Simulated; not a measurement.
**Response to strain in ZnO**

Take ZnO in the wurtzite structure (space group P6_3mc, No. 186) as the base.

```
CELL_PARAMETERS angstrom
      3.18693     0.00000     0.00000
     -1.59347     2.75997     0.00000
      0.00000     0.00000     5.15257
ATOMIC_POSITIONS crystal
  Zn 0.33333 0.66667 0.00179
  Zn 0.66667 0.33333 0.50179
  O  0.33333 0.66667 0.38021
  O  0.66667 0.33333 0.88021
```

Cartesian axes are those of the cell as printed.

Strains are applied to the cell and any free atomic positions relax.

Method: Kohn–Sham DFT with the LDA functional, run with PAW and 420 eV plane waves, no spin-orbit coupling.

Candidates:
(a) uniaxial strain ε_xx = +1.20 %
(b) uniaxial strain ε_xx = +3.00 %
(c) uniaxial strain ε_xx = +2.40 %
(d) uniaxial strain ε_xx = +0.60 %

Notes on the quantities. energy relative to the base: free energy F.

### Question
Order them by energy relative to the base, highest first.

### Answer
(b) uniaxial strain ε_xx = +3.00 % (+6.9 meV/atom), (c) uniaxial strain ε_xx = +2.40 % (+4.4 meV/atom), (a) uniaxial strain ε_xx = +1.20 % (+1.1 meV/atom), (d) uniaxial strain ε_xx = +0.60 % (+0.3 meV/atom)

Stability against distortions was not tested.
